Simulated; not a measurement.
**Stackings of GaS on SnS2**

Shifts are of the upper layer in fractions of its own cell; each row is held in its registry by symmetry or ends near it. The vacuum step is the top level less the bottom one. Sheets (SnS2 octahedral (1T); layers strained to one cell).

These are PBE+D3(BJ) (plane waves to 420 eV, PAW) values and carry that method's errors. Spin–orbit coupling is left out. A dipole correction is on.

```csv
registry and contact,space group,spacing (Å),energy over the lowest (meV/Å²),vacuum step (eV),PBE gap (eV)
"antiparallel, no shift; facing S atop S",P3m1,3.67,6.6,-0.03,0.94
"antiparallel, shifted by (1/3,2/3); facing atoms over hollows or bridges",P3m1,2.95,0.0,-0.06,0.91
"antiparallel, shifted by (2/3,1/3); facing atoms over hollows or bridges",P3m1,3.01,0.3,-0.06,0.89
"parallel, no shift; facing atoms over hollows or bridges",P3m1,3.00,0.3,-0.07,0.93
"parallel, shifted by (1/3,2/3); facing atoms over hollows or bridges",P3m1,2.99,0.5,-0.02,0.85
"parallel, shifted by (2/3,1/3); facing S atop S",P3m1,3.65,6.5,-0.04,0.95
```
